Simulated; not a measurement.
Data:

```xyz
2
Lattice="0.0000 3.0027 3.1636 3.0027 0.0000 3.1636 3.0027 3.0027 0.0000" Properties=species:S:1:pos:R:3 pbc="T T T"
In     4.5040     4.5040     4.7454
As     0.0000     0.0000     0.0000
```

Calculation: PBEsol, rigid bands (plane waves, PAW, scalar-relativistic). Condition of this run: uniaxial stress zz = -2 GPa (compression positive) (the target of the relaxation). Cell: cell and atoms relaxed with PBEsol, then loaded as said.

**Question.** Is this a good metal at this level?

**Answer.** No. No gap is resolved, and few carriers conduct, as in a semimetal or a zero-gap semiconductor. N(E_F) = 0.0063 states/eV a cell at 300 K and the Drude plasma energy along the best axis is 0.25 eV, against 9 to 13 eV for Cu, Ag and Al at such levels.

Spin-orbit coupling is left out; it can open or close a small gap.
